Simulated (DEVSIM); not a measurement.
System: Ni/ZrO2/n-Ge capacitor, at 300 K.

```
layer (left to right)  material  thickness (nm)  Nd (cm⁻³)
---------------------  --------  --------------  ---------
1                          ZrO2            28.0          -
2                            Ge           17000     1.2e15
```

Metal gate on the left, work function 5.1 eV. Fixed charge at the semiconductor interface 2.1e11 cm⁻² (in units of +e); no interface traps.

This is a model device: material constants are rounded textbook-type values typed into the input, and sizes, dopings and lifetimes were drawn at random. Values at 300 K.

| parameter | ZrO2 | Ge |
|---|---|---|
| gap (eV) | 5.7 | 0.664 |
| affinity (eV) | 2.6 | 4 |
| permittivity | 25 | 16 |
| Nc (cm⁻³) | - | 1.04e19 |
| Nv (cm⁻³) | - | 6e18 |

DEVSIM, 1D Poisson equation in equilibrium, Boltzmann statistics, complete ionisation; no quantum confinement or tunnelling. Metal contacts follow the ideal Schottky-Mott rule: no Fermi-level pinning, no interface dipoles.

The interface trap density was swept, all else fixed.

```csv
interface trap density (cm^-2 eV^-1),flat-band voltage (V),minimum of the low-frequency capacitance (μF/cm²),threshold voltage (band bending 2φF) (V)
0,0.82,0.0345,0.60
1e10,0.82,0.0359,0.60
1e11,0.83,0.0488,0.60
3e11,0.83,___,0.59
1e12,0.84,0.157,0.58
2e12,0.86,0.246,0.55
```

Complete the blanks.


- 3e11, minimum of the low-frequency capacitance (μF/cm²): 0.0759
